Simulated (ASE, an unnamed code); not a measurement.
One thermal frame of FeAl (CsCl type), cell Al27Fe27, started from the crystal [in the CHGNet run: it stayed crystalline; mean temperature 785 K (target 790 K); density 5.57 g/cm³], 790 K, computed in the unnamed code (plane waves, PAW) at several levels on the same positions and k-sampling (one point, (1/4, 1/4, 1/4)); no spin polarisation or spin-orbit coupling.

The frame comes from MD with CHGNet (ASE). The base level is PBE (cutoff 420 eV), whose static pressure on this k-sampling is -2.7 GPa. On the run's last frame a denser k-mesh moved the forces by 0.044 eV/Å rms, the static pressure by -0.16 GPa and the free energy by -5 meV/atom, which is about how far such values are converged. CHGNet's forces on these frames are only 0.84 times the DFT ones, so the atoms are displaced more than DFT's own dynamics would at this temperature. That check is the base level's. Differences between levels on one k-sampling err less than the absolute values. Cutoffs of the other levels: 500 eV for r2SCAN, the files' default (420 eV for most) otherwise. Volume per atom 12.35 Å³.

```tsv
level	static pressure less the base's (GPa)	rms force change from the base (eV/Å)	cost
PBE	0	0	(base)
r2SCAN	…	…	roughly 2.7 core-minutes
```

Q: Some entries are withheld; supply them.

A: 
- r2SCAN, static pressure less the base's (GPa): -5.0
- r2SCAN, rms force change from the base (eV/Å): 0.05

The unnamed code is a program for electronic structure.
